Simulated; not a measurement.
System: antifluorite Na2O. Method: r²SCAN-D4 (PAW).

Numerical settings: plane-wave cutoff 560 eV, 10×10×10 k mesh, Fermi–Dirac smearing 0.01 eV, scalar-relativistic PAW data made under PBE.

Response to compression and expansion:

```json
[
 {"V (Å³/atom)": "12.944", "P (GPa)": "3.77", "direct gap at Γ (eV)": "2.919", "smallest gap on the k mesh (eV)": "2.907"},
 {"V (Å³/atom)": "13.220", "P (GPa)": "2.37", "direct gap at Γ (eV)": "2.826", "smallest gap on the k mesh (eV)": "2.816"},
 {"V (Å³/atom)": "13.495", "P (GPa)": "1.12", "direct gap at Γ (eV)": "2.738", "smallest gap on the k mesh (eV)": "2.728"},
 {"V (Å³/atom)": "13.771", "P (GPa)": "0.00", "direct gap at Γ (eV)": "2.653", "smallest gap on the k mesh (eV)": "2.644"},
 {"V (Å³/atom)": "14.046", "P (GPa)": "-1.01", "direct gap at Γ (eV)": "2.572", "smallest gap on the k mesh (eV)": "2.564"},
 {"V (Å³/atom)": "14.322", "P (GPa)": "-1.91", "direct gap at Γ (eV)": "2.494", "smallest gap on the k mesh (eV)": "2.487"},
 {"V (Å³/atom)": "14.597", "P (GPa)": "-2.73", "direct gap at Γ (eV)": "2.419", "smallest gap on the k mesh (eV)": "2.413"}
]
```

A straight line through the gaps at Γ against ln V gives a volume deformation potential dE_g(Γ)/d ln V of -4.2 eV: the gap at Γ widens under compression.

The program is a code for electronic structure.
